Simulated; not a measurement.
Take IrO2 in the rutile structure (space group P4_2/mnm, No. 136; a = 4.4876 Å, c = 3.1617 Å) as the base. Axes: x, y, z lie along a, b, c of the conventional cell.

The values are results of an electronic-structure code, r2SCAN, PAW, cutoff 500 eV, no SOC, earlier PAW set, not measurements.

Base values:

| Item | Value |
|---|---|
| Pressure | 0.0 GPa |
| Shortest interatomic distance | 1.958 Å |

Modification: uniaxial strain ε_zz = +5.67 %, all other strain components held at zero; the atoms relax in the strained cell.

**Question.** How does this affect the pressure, energy relative to the base, largest internal atomic displacement and shortest interatomic distance?

**Answer.** The pressure (mean of the normal stresses, compression positive) goes from zero to -17.1 GPa; the energy increases by 66 meV/atom; the largest internal atomic displacement amounts to 0.022 Å; the shortest interatomic distance goes up by 0.022 Å (1.958 Å → 1.980 Å).

Without a gap, meshes like the base's 11×11×15 leave anisotropic stresses uncertain by several tenths of a GPa, and small strain energies with them. Stability against distortions was not tested. No Hubbard U is applied, and correlation can decide whether such a compound is a metal. All final runs are without spin polarisation.
